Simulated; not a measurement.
A working input for Sb₂Se₃ (Pnma, 20 atoms in the cell) (DFT, PBE, plane waves, PAW files):

Input:
```yaml
crystal:
  lattice:
    - [12.23474100, 0.00000000, 0.00000000]
    - [0.00000000, 3.96034400, 0.00000000]
    - [0.00000000, 0.00000000, 11.59298000]
  atoms:
    - { symbol: Sb, position: [0.14032000, 0.75000000, 0.03809000] }
    - { symbol: Sb, position: [0.85968000, 0.25000000, 0.96191000] }
    - { symbol: Sb, position: [0.35968000, 0.25000000, 0.53809000] }
    - { symbol: Sb, position: [0.64032000, 0.75000000, 0.46191000] }
    - { symbol: Sb, position: [0.03381000, 0.25000000, 0.32959000] }
    - { symbol: Sb, position: [0.96619000, 0.75000000, 0.67041000] }
    - { symbol: Sb, position: [0.46619000, 0.75000000, 0.82959000] }
    - { symbol: Sb, position: [0.53381000, 0.25000000, 0.17041000] }
    - { symbol: Se, position: [0.94835000, 0.75000000, 0.12753000] }
    - { symbol: Se, position: [0.05165000, 0.25000000, 0.87247000] }
    - { symbol: Se, position: [0.55165000, 0.25000000, 0.62753000] }
    - { symbol: Se, position: [0.44835000, 0.75000000, 0.37247000] }
    - { symbol: Se, position: [0.20533000, 0.25000000, 0.19210000] }
    - { symbol: Se, position: [0.79467000, 0.75000000, 0.80790000] }
    - { symbol: Se, position: [0.29467000, 0.75000000, 0.69210000] }
    - { symbol: Se, position: [0.70533000, 0.25000000, 0.30790000] }
    - { symbol: Se, position: [0.62735000, 0.75000000, 0.05410000] }
    - { symbol: Se, position: [0.37265000, 0.25000000, 0.94590000] }
    - { symbol: Se, position: [0.87265000, 0.25000000, 0.55410000] }
    - { symbol: Se, position: [0.12735000, 0.75000000, 0.44590000] }
kpoints:
  mp_grid: { grid: [1, 3, 1] }
hamiltonian:
  xc: pbe
  pseudopotentials: { paw: { folder: ./paw }, kind: paw }
scf:
  occupations: { method: fixed }
output:
  forces: true
  eigenvalues: true
  stress: true
```

The run converged in 10 iterations: free energy E − TS (on the zero of these files) -117510.5939 eV; top of the valence band (on the code's own zero) 7.73 eV; gap on the k-point mesh 1.28 eV; pressure 3.11 GPa; largest force (vector length) 0.553 eV/Å. Each of these slips is then made, one at a time:

(1)
```diff
+  max_iter: 3
```

(2)
```diff
-  atoms:
+ atoms:
```

Task: What happens in each case?

Result: 
(1) An iteration limit that is too low. The run ended unconverged after 3 iterations.
```
did not converge after 3 iterations: dr2 = 1.12e-1 (threshold 1.00e-7), under the density mixer `msr1`, which `scf.mixing.algorithm: auto` chose by the deck's other keys (type `scf.mixing.algorithm: msr1` to keep it); at k-index 0, counted from 0 in this SCF's own list of k-points, the highest band that the last eigensolve's fill by count filled, 7 [...]
```

(2) Broken indentation. The program stopped before any SCF iteration.
```
Error: YAML parse error: error: line 2 column 3: crystal: missing field `atoms` (a structure is typed as `lattice` and `atoms`, a molecule's as `atoms` in Å alone, or read from a run's directory, `checkpoint`)
 --> <input>:2:3
  |
1 | crystal:
2 |   lattice:
  |   ^ crystal: missing field `atoms` (a structure is typed as `lattice` and `atoms`, a mo [...]
```

The starting cell comes from a database of computed structures (which also holds hypothetical and non-ambient phases and stackings), without a prior relaxation at this level. Its lattice was rescaled by a random factor within 2.5 % of one. Spin-orbit coupling is off. In the base run, with a pressure of about 3 GPa the cell is away from its equilibrium volume at this level. The program's pressure includes its estimate of the finite-basis (Pulay) stress.

Left out of this page: 5 runs of the series outside the window shown, repeating another row's setting, or not comparable.
